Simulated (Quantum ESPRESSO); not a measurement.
Worked example: self-consistent single point of zinc-blende GaN (R3m with one atom displaced, 2 atoms in the cell) in Quantum ESPRESSO.

Method of the run: PBE, SSSP 1.1.2 precision (PBE) pseudopotentials (plane waves; Quantum ESPRESSO).

```xyz
2
Lattice="0.0000 2.2487 2.2487 2.2487 0.0000 2.2487 2.2487 2.2487 0.0000" Properties=species:S:1:pos:R:3 pbc="T T T"
Ga     0.0289     0.0289     0.0289
N      1.1243     1.1243     1.1243
```

Reference input (self-consistent single point, DFT, PBE, plane waves, PseudoDojo standard norm-conserving (PBE) pseudopotentials): ecutwfc = 85 Ry; occupations = smearing; smearing = fd; degauss = 0.00147 Ry; potentials = {Ga: Ga.upf, N: N.upf}; K_POINTS = automatic 5 5 5 0 0 0; conv_thr = 1e-09 Ry; mixing_beta = 0.7. This run's input differs from it in these lines:

```diff
@@ -13,3 +13,4 @@
     ntyp = 2
-    ecutwfc = 85
+    ecutwfc = 59
+    ecutrho = 472
     occupations = 'smearing'
@@ -23,4 +24,4 @@
 ATOMIC_SPECIES
-Ga    69.7230  Ga.upf
-N     14.0070  N.upf
+Ga    69.7230  Ga.pbe-dn-kjpaw_psl.1.0.0.UPF
+N     14.0070  N.oncvpsp.upf
 CELL_PARAMETERS angstrom
```

The program printed (abridged):

```
     Self-consistent Calculation

     iteration #  1     ecut=    59.00 Ry     beta= 0.70

---- Real-time Memory Report at c_bands before calling an iterative solver
           124 MiB given to the printing process from OS
            31 MiB allocation reported by mallinfo(arena+hblkhd)
------------------

     total energy              =    -298.37835004 Ry
     estimated scf accuracy    <       0.53720091 Ry

     iteration #  2     ecut=    59.00 Ry     beta= 0.70

---- Real-time Memory Report at c_bands before calling an iterative solver
           133 MiB given to the printing process from OS
   [... lines left out ...]

---- Real-time Memory Report at c_bands before calling an iterative solver
           138 MiB given to the printing process from OS
            41 MiB allocation reported by mallinfo(arena+hblkhd)
------------------

     total energy              =    -298.73204941 Ry
     estimated scf accuracy    <          5.2E-09 Ry

     iteration # 18     ecut=    59.00 Ry     beta= 0.70

---- Real-time Memory Report at c_bands before calling an iterative solver
           138 MiB given to the printing process from OS
            41 MiB allocation reported by mallinfo(arena+hblkhd)
------------------
     End of self-consistent calculation

     the Fermi energy is    10.4241 ev

!    total energy              =    -298.73204941 Ry
     estimated scf accuracy    <          1.4E-10 Ry
     smearing contrib. (-TS)   =      -0.00000000 Ry
     internal energy E=F+TS    =    -298.73204941 Ry

      -> PAW hartree energy AE =     146.85698935 Ry
      -> PAW hartree energy PS =    -145.88492250 Ry
      -> PAW xc energy AE      =    -151.25226405 Ry
      -> PAW xc energy PS      =      38.31304219 Ry
      -> total E_H with PAW    =      65.80070659 Ry
      -> total E_XC with PAW   =    -157.53717100 Ry

     convergence has been achieved in  18 iterations

     Forces acting on atoms (cartesian axes, Ry/au):

     atom    1 type  1   force =    -0.01677213   -0.01677213   -0.01677213
     atom    2 type  2   force =     0.01677213    0.01677213    0.01677213

     Total force =     0.041083     Total SCF correction =     0.000001

          total   stress  (Ry/bohr**3)                   (kbar)     P=       23.23
   0.00015793   0.00014741   0.00014741           23.23       21.69       21.69
   0.00014741   0.00015793   0.00014741           21.69       23.23       21.69
   0.00014741   0.00014741   0.00015793           21.69       21.69       23.23

   JOB DONE.
```

The run converged in 18 iterations. Against the reference run the pressure goes from 6.68 to 2.32 GPa, the largest force goes from 0.723 to 0.747 eV/Å and the gap on the mesh goes from 1.738 to 1.721 eV. The pseudopotentials and the cutoff changed together, so these two runs can't say how much of the drop in pressure comes from each. An incomplete plane-wave set pulls the pressure down (Pulay stress), so the stress at 59 Ry should be checked at a higher cutoff with the same files before it is used.

The starting cell has typed, rounded lattice constants, without a prior relaxation at this level. Its lattice was rescaled by up to half a per cent. One atom was moved a little off its site on purpose.

Cost on one core of a shared machine: roughly 30 s.
